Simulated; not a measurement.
The reference is CdO in the rock salt structure (space group Fm-3m, No. 225).

Space group Fm-3m (No. 225); a = b = c = 4.7683 Å, α = β = γ = 90.00°

| atom | site | symmetry | x | y | z |
|---|---|---|---|---|---|
| O | 4a | m-3m | 0.0000 | 0.0000 | 0.0000 |
| Cd | 4b | m-3m | 0.5000 | 0.5000 | 0.5000 |
(The calculation used a cell of 2 atoms; values per cell refer to that cell.)

The other end (x = 1) is FeO in the rock salt structure (space group Fm-3m, No. 225; ferromagnetic): 10.01 Å³/atom, gap zero.

Computed with PBE (plane waves to 420 eV, PAW, no spin-orbit coupling), earlier PAW set.

For the base:

* **Magnetic state**: not spin-polarised
* **Shortest interatomic distance**: 2.384 Å

Modification: Fe replaces 25.0 % of the Cd, ordered in a cell of 8 atoms (starting symmetry Cmmm) and fully relaxed.

Starting cell:

```xyz
8
Lattice="0.0000 -2.3310 -2.3310 -4.6620 2.3310 -2.3310 4.6620 2.3310 -2.3310" Properties=species:S:1:pos:R:3 pbc="T T T"
O      0.0000     0.0000     0.0000
O      2.3310     0.0000    -2.3310
O      2.3310     2.3310    -4.6620
O      0.0000     0.0000    -4.6620
Fe    -2.3310     2.3310    -2.3310
Cd     0.0000     2.3310    -4.6620
Cd     0.0000     0.0000    -2.3310
Cd     2.3310     0.0000    -4.6620
```

What does the calculation give for the deviation of the volume from the linear, magnetic state, mixing energy and shortest interatomic distance after the change?

The deviation of the volume from the linear (Vegard-type) interpolation amounts to +2.4 %; the magnetic state changes from not spin-polarised to ferromagnetic; the mixing energy comes out as +0.04 eV/atom (to 0.01 eV only: unlike meshes or grids); the shortest interatomic distance falls by 0.396 Å to 1.988 Å.

These are small ordered cells, not random alloys; other orderings at the same x differ. No phonon test of stability was made. No Hubbard U is applied and the magnetic state is the run's own (Cd3FeO4 ferromagnetic; FeO ferromagnetic); small cells can't hold the antiferromagnetic order that many such compounds have, so gaps and moments can be off. Spin-polarised in the final run: Cd3FeO4 and FeO; the other runs are not. In its common phase, real FeO is an antiferromagnetic insulator at low temperature. A zero or small gap of CdO can be the functional's error rather than a property of the material.

The program is a quantum-chemistry and plane-wave code.
